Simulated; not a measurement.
System: MgO2H2 (P-3m1, No. 164). Method: r²SCAN (PAW).

Settings: plane-wave cutoff 560 eV, 12×12×8 k mesh (along the axes of the cell as run), Fermi–Dirac smearing 0.01 eV, scalar-relativistic PAW data made under PBE.

The cell is scaled about its equilibrium volume:

Shape and atoms are relaxed at each volume.

```json
[
 {"V (Å³/atom)": "7.691", "P (GPa)": "2.24", "direct gap at Γ (eV)": "5.448", "c (Å)": "4.562", "a (Å)": "3.120"},
 {"V (Å³/atom)": "7.851", "P (GPa)": "1.02", "direct gap at Γ (eV)": "5.318", "c (Å)": "4.619", "a (Å)": "3.133"},
 {"V (Å³/atom)": "8.011", "P (GPa)": "-0.01", "direct gap at Γ (eV)": "5.193", "c (Å)": "4.678", "a (Å)": "3.144"},
 {"V (Å³/atom)": "8.171", "P (GPa)": "-0.86", "direct gap at Γ (eV)": "5.071", "c (Å)": "4.741", "a (Å)": "3.155"},
 {"V (Å³/atom)": "8.332", "P (GPa)": "-1.51", "direct gap at Γ (eV)": "4.952", "c (Å)": "4.808", "a (Å)": "3.163"}
]
```

A straight line through the gaps at Γ against ln V gives a volume deformation potential dE_g(Γ)/d ln V of -6.2 eV: the gap at Γ widens under compression.

Note: the bulk modulus comes from volumes at which shape and atoms were relaxed.
